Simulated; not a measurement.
A 48-atom cell of S on the Se site in monolayer 1H WSe2, charge 0, off equilibrium (a step of a relaxation). Method: PBE, PAW (plane waves to 420 eV). 3×3×1 Γ-centred k-points, no spin polarisation. The relaxation began from host sites, with small random moves.

```
48
Lattice="13.281 0.000 0.000 -6.640 11.502 0.000 0.000 0.000 20.000" Properties=species:S:1:pos:R:3 pbc="T T T"
W      0.032     1.922    10.013
S      1.678     0.954    11.505
Se     1.644     0.957     8.337
W     -1.667     4.785    10.005
Se     0.025     3.819    11.681
Se     0.003     3.806     8.338
W     -3.312     7.661    10.000
Se    -1.661     6.705    11.676
Se    -1.654     6.706     8.322
W     -4.983    10.591     9.993
Se    -3.330     9.593    11.696
Se    -3.324     9.579     8.320
W      3.282     1.923    10.022
Se     4.957     0.951    11.675
Se     4.973     0.970     8.344
W      1.662     4.770    10.001
Se     3.296     3.830    11.687
Se     3.325     3.808     8.342
W      0.002     7.667    10.004
Se     1.664     6.691    11.683
Se     1.662     6.696     8.328
W     -1.655    10.540    10.003
Se     0.003     9.582    11.679
Se     0.001     9.581     8.325
W      6.637     1.906    10.006
Se     8.301     0.959    11.681
Se     8.299     0.957     8.329
W      4.983     4.798    10.002
Se     6.650     3.836    11.681
Se     6.638     3.829     8.326
W      3.312     7.659    10.002
Se     4.985     6.713    11.679
Se     4.977     6.708     8.325
W      1.666    10.537    10.003
Se     3.329     9.575    11.680
Se     3.321     9.578     8.322
W      9.969     1.910    10.001
Se    11.643     0.961    11.678
Se    11.645     0.959     8.329
W      8.300     4.793     9.998
Se     9.956     3.832    11.680
Se     9.966     3.833     8.323
W      6.638     7.670     9.998
Se     8.300     6.711    11.678
Se     8.303     6.711     8.326
W      4.988    10.537    10.001
Se     6.648     9.576    11.691
Se     6.660     9.585     8.326
```

Q: Which atoms (counted from 1) feel the largest forces, and how much energy is released by the end of this relaxation?

A: 
```csv
atom,Fx,Fy,Fz,size (eV/Å)
W10,0.14,-0.79,0.42,0.91
Se3,0.20,0.23,-0.73,0.80
W13,0.42,-0.38,-0.28,0.63
S2,-0.29,0.10,0.41,0.51
W1,-0.22,-0.45,0.07,0.51
```
Relaxation lowers the energy by 0.092 eV.
